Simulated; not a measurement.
The reference is Ir in the fcc (Cu type) structure (space group Fm-3m, No. 225; a = 3.845 Å; relaxed with 0.1 eV smearing). Axes: x, y, z lie along the cube axes.

Computed with DFT with r2SCAN, PAW potentials and a 500 eV plane-wave cutoff, scalar-relativistic without spin-orbit coupling.

Strains are applied to the cell and any free atomic positions relax.

One change was made to it. Results:

```csv
quantity,base,after
energy relative to the base (free energy F),0 meV/atom,+0.4 meV/atom
shortest interatomic distance,2.719 Å,2.711 Å
```

Question: What was done to the base?
A) tensor shear ε_xy = +1.14 %
B) tensor shear ε_xy = +0.29 %
C) tensor shear ε_xy = +2.00 %
D) tensor shear ε_xy = +1.43 %
E) tensor shear ε_xy = +0.86 %

Answer: B, tensor shear ε_xy = +0.29 %. For comparison, the energy relative to the base in the other runs: tensor shear ε_xy = +1.14 % gives +6.4 meV/atom; tensor shear ε_xy = +0.86 % gives +3.6 meV/atom; tensor shear ε_xy = +1.43 % gives +10 meV/atom; tensor shear ε_xy = +2.00 % gives +20 meV/atom.

No phonon test of stability was made. All final runs are without spin polarisation.
